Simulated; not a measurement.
Starting structure for N on the 1x1 (001) surface of tetragonal WSi2 (cut with top plane Si), one in a 2x2 cell, started at the site 'bridge Si-Si (span 3.2 Å)'.

```
CELL_PARAMETERS angstrom
      6.45834     0.00000     0.00000
      0.00000     6.45834     0.00000
      0.00000     0.00000    26.00000
ATOMIC_POSITIONS crystal
  Si 0.00000 0.00000 0.37698
  Si 0.00000 0.50000 0.37698
  Si 0.50000 0.00000 0.37698
  Si 0.50000 0.50000 0.37698
  W  0.25000 0.25000 0.42580
  W  0.25000 0.75000 0.42580
  W  0.75000 0.25000 0.42580
  W  0.75000 0.75000 0.42580
  Si 0.00000 0.00000 0.47544
  Si 0.00000 0.50000 0.47544
  Si 0.50000 0.00000 0.47544
  Si 0.50000 0.50000 0.47544
  Si 0.25000 0.25000 0.52456
  Si 0.25000 0.75000 0.52456
  Si 0.75000 0.25000 0.52456
  Si 0.75000 0.75000 0.52456
  W  0.00000 0.00000 0.57420
  W  0.00000 0.50000 0.57420
  W  0.50000 0.00000 0.57420
  W  0.50000 0.50000 0.57420
  Si 0.25000 0.25000 0.62302
  Si 0.25000 0.75000 0.62302
  Si 0.75000 0.25000 0.62302
  Si 0.75000 0.75000 0.62302
  N  0.00000 0.25000 0.65917
```

All values below come from PBE (plane waves to 420 eV, PAW).

Slab: 25 atoms, 6.4 Å thick at the start under the adsorbate (thin: gaps and levels are the slab's own); k 5x5x1, smearing 0.1 eV, dipole-corrected; 12 atoms held, the rest relaxed; symmetry of the start imposed; no spin, no spin-orbit, no U, no dispersion correction. Held atoms (counted from 1): 1, 2, 3, 4, 5, 6, 7, 8, 9, 10, 11, 12.

**Question.** Which atoms move most when this structure relaxes, how far, and what energy is gained?

**Answer.** the energy falls by 1.03 eV. At the end it is bonded to 2 Si + 2 W. In PBE it is, or lies within 0.03 eV of, the lowest of the starts that converged. Moves over a fifth of the largest (Å, atoms counted from 1):

```json
[
 {"atom": "N25", "Δx": "0.00", "Δy": "0.00", "Δz": "-0.74"},
 {"atom": "Si21", "Δx": "0.16", "Δy": "0.00", "Δz": "0.27"},
 {"atom": "Si23", "Δx": "-0.16", "Δy": "0.00", "Δz": "0.27"}
]
```

Path of the relaxation:

```csv
step,E − E_final (eV),largest force component (eV/Å)
1,1.034,2.419
2,0.663,1.962
3,0.361,0.782
4,0.170,0.668
6,0.018,0.338
7,0.002,0.103
8,0.000,0.023
9,0.000,0.023
```
